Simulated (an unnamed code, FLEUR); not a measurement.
An unnamed-code input for a self-consistent single point of La2SeO2 (P-3m1, 5 atoms in the cell) (DFT, PBEsol, plane waves, PAW files made with PBE):

Unnamed-code input:
```yaml
crystal:
  lattice:
    - [4.005554, 0.000000, 0.000000]
    - [-2.002777, 3.468912, 0.000000]
    - [0.000000, 0.000000, 7.020563]
  atoms:
    - { symbol: La, position: [0.666667, 0.333333, 0.711580] }
    - { symbol: La, position: [0.333333, 0.666667, 0.288420] }
    - { symbol: Se, position: [0.000000, 0.000000, 0.000000] }
    - { symbol: O, position: [0.666667, 0.333333, 0.375960] }
    - { symbol: O, position: [0.333333, 0.666667, 0.624040] }
basis:
  ecutwfc: 420.0
kpoints:
  mp_grid: { grid: [8, 8, 4] }
hamiltonian:
  xc: pbesol
  pseudopotentials: { paw: { folder: ./paw }, kind: paw }
scf:
  occupations: { method: fixed }
output:
  forces: true
  eigenvalues: true
  stress: true
```

**Question.** Give the FLEUR input for the same structure, mesh, smearing and functional.

**Answer.** This is the input that was run; spellings and numerical settings could be chosen otherwise.

Input of the input generator:

```
La2SeO2 FLAPW
&input film=f /
7.5694005608 -0.0000001215 0.0000000000
-3.7847001752 6.5552932378 0.0000000000
0.0000000000 0.0000000000 13.2669413107
1.0
1.0 1.0 1.0

5
57 0.6666666667 0.3333333333 0.7115800000
57 0.3333333333 0.6666666667 0.2884200000
34 0.0000000000 0.0000000000 0.0000000000
8 0.6666666667 0.3333333333 0.3759600000
8 0.3333333333 0.6666666667 0.6240400000

&comp jspins=1 /
&exco xctyp='PBEs' /
&kpt div1=8 div2=8 div3=4 gamma=t /
&end /
```

```xml
<?xml version="1.0" encoding="UTF-8" standalone="no"?>
<fleurInput fleurInputVersion="0.39">
   <comment>
      La2SeO2 FLAPW                                                                                       
   </comment>
   <calculationSetup>
      <cutoffs Kmax="4.0" Gmax="16.0" GmaxXC="16.0" numbands="0"/>
      <scfLoop itmax="80" minDistance="0.00001" maxIterBroyd="40" imix="Anderson" alpha="0.05" precondParam="0.0" spinf="2.0"/>
      <coreElectrons ctail="T" frcor="F" kcrel="0" coretail_lmax="0"/>
      <xcFunctional name="PBEs" relativisticCorrections="F"/>
      <magnetism jspins="1"/>
      <soc l_soc="F" theta="0.0" phi="0.0" spav="F"/>
      <expertModes spex="0" secvar="F"/>
      <geometryOptimization l_f="T" forcealpha="1.0" forcemix="BFGS" epsdisp="0.00001" epsforce="0.00001"/>
      <ldaU l_linMix="F" mixParam="0.05" spinf="1.0"/>
   </calculationSetup>
   <cell>
      <bzIntegration valenceElectrons="50.0" mode="hist" fermiSmearingEnergy="0.0001">
         <kPointListSelection listName="default-1"/>
         <!-- k-points included here -->
         <xi:include xmlns:xi="http://www.w3.org/2001/XInclude" href="kpts.xml"> </xi:include>
      </bzIntegration>
      <!-- symmetry operations included here -->
      <xi:include xmlns:xi="http://www.w3.org/2001/XInclude" href="sym.xml"> </xi:include>
      <bulkLattice scale="1.0">
         <bravaisMatrix>
            <row-1>    7.5694005608000001    -0.0000001215000000     0.0000000000000000</row-1>
            <row-2>   -3.7847001751999998     6.5552932378000000     0.0000000000000000</row-2>
            <row-3>    0.0000000000000000     0.0000000000000000    13.2669413107000000</row-3>
         </bravaisMatrix>
      </bulkLattice>
   </cell>
   <atomSpecies>
      <species name="Lanthanum (La)" element="La" atomicNumber="57">
         <mtSphere radius="2.68" gridPoints="925" logIncrement="0.014"/>
         <atomicCutoffs lmax="10" lnonsphr="8"/>
         <electronConfig flipSpins="F">
            <coreConfig>(1s1/2) (2s1/2) (2p1/2) (2p3/2) (3s1/2) (3p1/2) (3p3/2) (4s1/2) (3d3/2) (3d5/2) (4p1/2) (4p3/2) (4d3/2) (4d5/2)</coreConfig>
            <valenceConfig>(5s1/2) (5p1/2) (5p3/2) (6s1/2) (5d3/2) (5d5/2)</valenceConfig>
            <stateOccupation state="(5d3/2)" spinUp="0.2" spinDown="0.2"/>
            <stateOccupation state="(5d5/2)" spinUp="0.3" spinDown="0.3"/>
         </electronConfig>
         <energyParameters s="6" p="6" d="5" f="4"/>
         <lo type="SCLO" l="0" n="5" eDeriv="0"/>
         <lo type="SCLO" l="1" n="5" eDeriv="0"/>
      </species>
      <species name="Selenium (Se)" element="Se" atomicNumber="34">
         <mtSphere radius="2.68" gridPoints="925" logIncrement="0.014"/>
         <atomicCutoffs lmax="10" lnonsphr="8"/>
         <electronConfig flipSpins="F">
            <coreConfig>(1s1/2) (2s1/2) (2p1/2) (2p3/2) (3s1/2) (3p1/2) (3p3/2)</coreConfig>
            <valenceConfig>(4s1/2) (3d3/2) (3d5/2) (4p1/2) (4p3/2)</valenceConfig>
            <stateOccupation state="(4p1/2)" spinUp="0.6666666666667" spinDown="0.6666666666667"/>
            <stateOccupation state="(4p3/2)" spinUp="1.3333333333333" spinDown="1.3333333333333"/>
         </electronConfig>
         <energyParameters s="4" p="4" d="3" f="4"/>
      </species>
      <species name="Oxygen (O)" element="O" atomicNumber="8">
         <mtSphere radius="1.53" gridPoints="529" logIncrement="0.02"/>
         <atomicCutoffs lmax="6" lnonsphr="4"/>
         <electronConfig flipSpins="F">
            <coreConfig>(1s1/2)</coreConfig>
            <valenceConfig>(2s1/2) (2p1/2) (2p3/2)</valenceConfig>
            <stateOccupation state="(2p1/2)" spinUp="0.6666666666667" spinDown="0.6666666666667"/>
            <stateOccupation state="(2p3/2)" spinUp="1.3333333333333" spinDown="1.3333333333333"/>
         </electronConfig>
         <energyParameters s="2" p="2" d="3" f="4"/>
      </species>
   </atomSpecies>
   <atomGroups>
      <atomGroup species="Lanthanum (La)">
         <relPos label="                   1">-1.000/3.000 1.000/3.000 -.2884200000</relPos>
         <relPos label="                   2">1.000/3.000 -1.000/3.000 .2884200000</relPos>
         <force calculate="T" relaxXYZ="TTT"/>
      </atomGroup>
      <atomGroup species="Selenium (Se)">
         <relPos label="                   3">.0000000000 .0000000000 .0000000000</relPos>
         <force calculate="T" relaxXYZ="TTT"/>
      </atomGroup>
      <atomGroup species="Oxygen (O)">
         <relPos label="                   4">-1.000/3.000 1.000/3.000 .3759600000</relPos>
         <relPos label="                   5">1.000/3.000 -1.000/3.000 -.3759600000</relPos>
         <force calculate="T" relaxXYZ="TTT"/>
      </atomGroup>
   </atomGroups>
   <output dos="F" band="F" slice="F">
      <checks vchk="F" cdinf="F"/>
      <bandDOS minEnergy="-.5*Htr" maxEnergy="0.5*Htr" sigma="0.015" storeEVData="T"/>
      <vacuumDOS vacdos="F" integ="F" star="F" nstars="0" locx1="0.0" locy1="0.0" locx2="0.0" locy2="0.0" nstm="0" tworkf="0.0"/>
      <unfoldingBand unfoldBand="F" supercellX="1" supercellY="1" supercellZ="1"/>
      <plotting iplot="0" polar="F">
         <plot TwoD="T" vec1="  1.0  0.0  0.0" vec2="  0.0  1.0  0.0" vec3="  0.0  0.0  1.0" zero="  0.0  0.0  0.0" file="plot"/>
      </plotting>
      <chargeDensitySlicing numkpt="0" minEigenval="0.0" maxEigenval="0.0" nnne="0" pallst="F"/>
      <specialOutput eonly="F"/>
      <magneticCircularDichroism mcd="F" energyLo="-10.0" energyUp="0.0"/>
   </output>
  <!-- We include the file relax.xml here to enable relaxations (see documentation) -->
  <xi:include xmlns:xi="http://www.w3.org/2001/XInclude" href="relax.xml"> <xi:fallback/> </xi:include>
</fleurInput>
```

Basis, cutoffs, solver keys and any potentials are the target program's own. This input uses DFT, PBEsol, all-electron FLAPW (FLEUR), scalar-relativistic valence.

The starting cell comes from a database of computed structures (which also holds hypothetical and non-ambient phases and stackings), without a prior relaxation at this level. For this run, on top of that: lattice scaled by 0.98.
